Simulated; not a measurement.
**Band edges of hexagonal-diamond Si (P6_3/mmc) under biaxial stress in the basal plane**

Cell and atoms are relaxed with PBEsol to each stress (compression positive); bands and masses by r2SCAN with spin-orbit coupling, rigid bands (plane waves, PAW). Strains are changes of length against the unloaded cell.

```yaml
crystal:
  lattice:
    - [3.82495, 0.00000, 0.00000]
    - [-1.91247, 3.31250, 0.00000]
    - [0.00000, 0.00000, 6.32372]
  atoms:
    - { symbol: Si, position: [0.33333, 0.66667, 0.00049] }
    - { symbol: Si, position: [0.66667, 0.33333, 0.50049] }
    - { symbol: Si, position: [0.33333, 0.66667, 0.37451] }
    - { symbol: Si, position: [0.66667, 0.33333, 0.87451] }
```

```tsv
stress (GPa)	strain c (%)	strain basal x (%)	gap (eV)	mₑ* c	mₑ* basal x	mₕ* c	mₕ* basal x
-7.20	-1.15	3.62	0.517	1.06	0.21	0.47	0.48
-5.40	-0.87	2.62	0.539	1.07	0.21	0.53	0.42
-3.60	-0.58	1.69	0.558	1.09	0.21	0.55	0.40
-1.80	-0.29	0.82	0.569	1.10	0.20	0.55	0.39
0	0	0	0.577	1.12	0.20	0.56	0.38
1.80	0.29	-0.78	0.580	1.13	0.199	0.57	0.37
3.60	0.60	-1.53	0.580	1.13	0.198	0.57	0.37
5.40	0.90	-2.25	0.577	0.76	0.21	0.58	0.36
```

c is the normal of the loaded plane; basal y strains as basal x. Masses are conductivity masses at 300 K in electron masses.

Task: From the two loads next to zero, find the biaxial modulus and the ratio of out-of-plane to in-plane strain.

Result: Between -1.80 and 1.80 GPa the strain along basal x changes by -1.60 % and that along c by 0.58 %. The modulus is 3.60/0.0160 GPa, a little over 220 GPa, and the ratio of the strains is 0.36 in size and negative, as the two have opposite signs (PBEsol, atoms relaxed).

Task: Is the response still linear at the largest tension?

Result: The modulus predicts 3.20 % at -7.20 GPa; the table has 3.62 %, so the crystal is softer there.

Task: How fast does the gap move on average between zero load and the largest tension, and between zero load and the largest compression?

Result: Under tension, (0.517 − 0.577) eV over -7.20 GPa = 8 meV/GPa, or about -1.7 eV per unit strain; under compression, (0.577 − 0.577) eV over 5.40 GPa = 0 meV/GPa, or about 0.0 eV per unit strain. The two slopes part by 8 meV/GPa; gaps are resolved to about 0.01 eV, which allows 3 meV/GPa, so the averages differ. That is no kink at zero load: the gap bends over gradually, and the zero under compression is the net of a slight rise to 0.580 eV and a fall back, both smaller than the resolution.

Masses are those of dilute carriers in rigid bands with one relaxation time, without polarons. Third decimals of gaps are kept for the arithmetic. Every relaxation keeps the hexagonal-diamond phase (space group P6_3/mmc under this load), so a transition, a distortion that breaks the symmetry or fracture can't show.

Si (P6_3/mmc) is not the form stable at room temperature and pressure; it is a metastable, high-pressure, high- or low-temperature or hypothetical form.
